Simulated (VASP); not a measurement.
**W: shear stress against shear**

W (bcc, Im-3m, 15.514 Å³/atom and stress up to 0.28 GPa in the relaxed cell, cube axes along x, y and z) under an engineering shear γ in the xy plane. LDA in VASP (plane waves, PAW), 480 eV, 20×20×20 Γ-centred mesh, Methfessel-Paxton smearing 0.10 eV. Stress is positive for a compressed cell.

Here s stands for strain and y for shear stress.

```csv
strain (%),shear stress (GPa)
0.00,0.00
0.50,-0.84
1.00,-1.68
1.50,-2.49
3.00,?
```

Q: Fit y against s with a straight line, and predict the withheld value at s = 3.00.

A: Means: s 0.75000, y -1.252. About the means, the sum of products is -2.0775 and the sum of squares of s is 1.2500; the slope is their ratio. Least squares gives y = -0.006 - 1.6620·s. Residuals (row less fit): 0.006, -0.003, -0.012, 0.009; standard error 0.012 (degrees of freedom: 2). The slope gives the elastic constant C44 = about 170 GPa. At the withheld row, y = -0.006 - 1.6620 × 3.0 = -4.992 GPa. The calculation gives -4.71 GPa, 0.282 GPa above the prediction (6.0 % of the range of y with the withheld row included). The row lies outside the fitted rows, so this is an extrapolation. From the scatter of the fitted rows alone, a prediction at this place has a standard error of 0.027 GPa, so the miss is 10.4 times that.

A polynomial of degree 3 through the 6 other runs of the series gives -4.68 there, so most of the miss is curvature that the fit leaves out. In a metal these values are sensitive to mesh and smearing; energies are taken to zero smearing, stresses follow the free energy. Spin-orbit coupling is left out, which can shift these values for the heavy elements here. Rows are the converged runs of the series near zero and its far end; series whose fitted rows scatter by over a few per cent of the range, as at a crossing or softening among them, aren't shown in this form, nor equations of state whose B0' disagrees with the runs' pressures. Most that stay on the fit to the last digits aren't either.
